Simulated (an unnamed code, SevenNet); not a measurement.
For cubic perovskite PbTiO3 (cubic high-temperature phase), the machine-learned potential SevenNet-l3i5 (trained on PBE and PBE+U data) gives:

```
Property                           Value
------------------------------  --------
equilibrium lattice constant a   3.971 Å
elastic constant C11             282 GPa
elastic constant C44            88.3 GPa
Voigt–Reuss–Hill shear modulus  86.6 GPa
```

Problem. What does HSE06 in the unnamed code (plane waves, PAW) give for the same quantities?

Solution. 
- lattice constant a: 3.923 Å (decreases by 1.2 %)
- elastic constant C11: 325 GPa (rises by 15 %)
- elastic constant C44: 114 GPa (rises by 29 %)
- Voigt–Reuss–Hill shear modulus: 106 GPa (increases by 22 %)

For comparison: lattice constant a 3.93 Å (measured, 0 K, cubic phase extrapolated to 0 K; as tabulated in Bilc et al. (2008), arXiv:0805.0753).

Changes are worked out from the printed values.

Unless a cell is named, each level is at its own relaxed cell (SevenNet-l3i5 12.52, HSE06 12.07 Å³/atom).

Levels without +SOC leave out spin–orbit coupling, which shifts energies and cells of such heavy elements.

Caveats: the relaxation could not lower the start's symmetry, so the cell can be a saddle point above a distorted one (SevenNet-l3i5, HSE06). The unnamed code's density-functional and Hartree–Fock values are scalar-relativistic unless marked +SOC, with PAW data made under PBE.

The unnamed code is a program for electronic structure.
